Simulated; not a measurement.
The parent structure is SnO in the litharge type structure (space group P4/nmm, No. 129; layered, stacked along the Cartesian z axis).

```cif
data_O2Sn2
_chemical_formula_sum 'Sn2 O2'
_space_group_name_H-M_alt 'P 1'
_space_group_IT_number 1
_cell_length_a 3.79339
_cell_length_b 3.79339
_cell_length_c 4.76431
_cell_angle_alpha 90.000
_cell_angle_beta 90.000
_cell_angle_gamma 90.000
loop_
_space_group_symop_operation_xyz
  'x, y, z'
loop_
_atom_site_label
_atom_site_type_symbol
_atom_site_fract_x
_atom_site_fract_y
_atom_site_fract_z
_atom_site_occupancy
Sn1 Sn 0.50000 0.00000 0.24059 1
Sn2 Sn 0.00000 0.50000 0.75941 1
O1 O 0.00000 0.00000 0.00000 1
O2 O 0.50000 0.50000 0.00000 1
```

All numbers come from r2SCAN+rVV10 (PAW; 500 eV plane waves; spin-orbit coupling left out).

One change was made to it. Results:

The lattice parameter a shrinks by 0.0126 Å to 3.781 Å; the c/a ratio falls by 0.019 to 1.237; the band gap, only 0.009 eV in the parent, closes.

What was done to the base?
A) pressure 22.5 GPa
B) pressure 0.9 GPa
C) pressure 9 GPa
D) pressure −2 GPa

B, pressure 0.9 GPa. For comparison, the lattice parameter a in the other runs: pressure 22.5 GPa gives 3.585 Å; pressure −2 GPa gives 3.816 Å; pressure 9 GPa gives 3.685 Å.

All final runs used the same Γ-centred 9×9×7 k-mesh. Load acts through the strain it causes; cell and atoms are relaxed under it. Whether these cells are dynamically stable was not tested. No other phases were tried under pressure. The final runs are not spin-polarised. Measured SnO is a semiconductor at ambient pressure; the nearly closed gap of the parent is an underestimate by this level of theory.
